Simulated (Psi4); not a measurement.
Psi4 1.11, PBE0/cc-pvdz, scf_type pk: F[C@H]1COC1([SiH3])[SiH3], 16 atoms. The geometry is a generated start, not checked to be a minimum at this level.

| Property | Result |
|---|---|
| task | energy |
| method | pbe0 |
| basis | cc-pvdz |
| scf_type | pk |
| guess | auto, which took SAD (default) |
| diis_max_vecs | 10 (default) |
| scf_initial_accelerator | adiis (default) |
| e_convergence | 1e-06 (default) |
| d_convergence | 1e-06 (default) |
| dft_radial_points | 75 (default) |
| dft_spherical_points | 302 (default) |
| basis functions | 151 |
| grid points | 338662 |

On 4 threads. Build: conda-forge: OpenMP (LLVM), MKL, Libint2. Each setting ran once; only counts and results are compared.

Values of memory tried: 8 GB, 4 GB, 2 GB, 1 GB, 0.5 GB, 0.3 GB.

### Question
What happens as the memory setting falls?

### Answer
It runs down to 0.3 GB, the lowest tried, with the same result. At 8 GB: SCF: PK in core. From 1 GB down: SCF: PK on disk.

```json
[
 {"memory": "8 GB", "path": "SCF: PK in core", "peak memory": "2.5 GiB"},
 {"memory": "4 GB", "path": "SCF: PK in core", "peak memory": "1.6 GiB"},
 {"memory": "2 GB", "path": "SCF: PK in core", "peak memory": "1.5 GiB"},
 {"memory": "1 GB", "path": "SCF: PK on disk", "peak memory": "1.2 GiB"},
 {"memory": "0.5 GB", "path": "SCF: PK on disk", "peak memory": "0.79 GiB"},
 {"memory": "0.3 GB", "path": "SCF: PK on disk", "peak memory": "0.68 GiB"}
]
```

Peak memory is the kernel's count for the largest process, libraries included and scratch files not. The peak passes the setting at 1 GB, 0.5 GB, 0.3 GB: it is no hard cap.
